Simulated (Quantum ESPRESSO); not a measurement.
Input and output of a self-consistent single point for Zn (P6_3/mmc, 4 atoms in the cell) (Quantum ESPRESSO).

Computed with PBE, PSlibrary PAW (PBE) pseudopotentials (plane waves; Quantum ESPRESSO).

```yaml
crystal:
  lattice:
    - [2.74770, 0.00000, 0.00000]
    - [-1.37385, 2.37958, 0.00000]
    - [0.00000, 0.00000, 8.84076]
  atoms:
    - { symbol: Zn, position: [0.00000, 0.00000, 0.00000] }
    - { symbol: Zn, position: [0.00000, 0.00000, 0.50000] }
    - { symbol: Zn, position: [0.33333, 0.66667, 0.25000] }
    - { symbol: Zn, position: [0.66667, 0.33333, 0.75000] }
```

Reference input (self-consistent single point, DFT, PBE, plane waves, PSlibrary PAW (PBE) pseudopotentials): ecutwfc = 50 Ry; ecutrho = 300 Ry; occupations = smearing; smearing = marzari-vanderbilt; degauss = 0.0036749 Ry; potentials = {Zn: Zn.pbe-dn-kjpaw_psl.1.0.0.UPF}; K_POINTS = automatic 9 9 3 0 0 0; conv_thr = 1e-10 Ry; mixing_beta = 0.4. This run's input differs from it in these lines:

```diff
@@ -17,3 +17,3 @@
  smearing = 'marzari-vanderbilt'
- degauss = 0.0036749
+ degauss = 0.0147
 /
```

The program printed (abridged):

```
     Self-consistent Calculation

     iteration #  1     ecut=    50.00 Ry     beta= 0.40

     Threshold (ethr) on eigenvalues was too large:
     Diagonalizing with lowered threshold

     total energy              =    -974.86966212 Ry
     estimated scf accuracy    <       0.00687409 Ry

     iteration #  2     ecut=    50.00 Ry     beta= 0.40

     total energy              =    -974.87062703 Ry
     estimated scf accuracy    <       0.00201758 Ry

     iteration #  3     ecut=    50.00 Ry     beta= 0.40

     total energy              =    -974.87083153 Ry
     estimated scf accuracy    <       0.00054812 Ry

   [... 6 blocks of this kind left out ...]

     iteration # 10     ecut=    50.00 Ry     beta= 0.40

     total energy              =    -974.87087585 Ry
     estimated scf accuracy    <          5.1E-10 Ry

     iteration # 11     ecut=    50.00 Ry     beta= 0.40
     End of self-consistent calculation

     the Fermi energy is    11.7776 ev

!    total energy              =    -974.87087585 Ry
     estimated scf accuracy    <          1.5E-11 Ry
     smearing contrib. (-TS)   =       0.00122364 Ry
     internal energy E=F+TS    =    -974.87209949 Ry

     convergence has been achieved in  11 iterations

     Forces acting on atoms (cartesian axes, Ry/au):

     atom    1 type  1   force =    -0.00000000    0.00000000    0.00000000
   [... zero for the other atoms too ...]

     Total force =     0.000000     Total SCF correction =     0.000000

          total   stress  (Ry/bohr**3)                   (kbar)     P=        6.26
   0.00003992  -0.00000000   0.00000000            5.87       -0.00        0.00
  -0.00000000   0.00003992  -0.00000000           -0.00        5.87       -0.00
  -0.00000000  -0.00000000   0.00004792           -0.00       -0.00        7.05

   JOB DONE.
```

The run converged in 11 iterations. Against the reference run the free energy stays essentially unchanged (within 1 meV/atom) and the pressure goes from 1.03 to 0.63 GPa. The 9 × 9 × 3 k-mesh is coarse for a metal and was not converged here, so this shift in pressure may largely reflect k-point sampling and is not a property of zinc.

The starting cell was generated: these elements placed on a structure prototype, without a prior relaxation; it has the double-hcp stacking, not the hcp structure of ordinary zinc. Its lattice was rescaled by a random factor within 2.5 % of one.

Cost on one core of a shared machine: roughly 40 s.
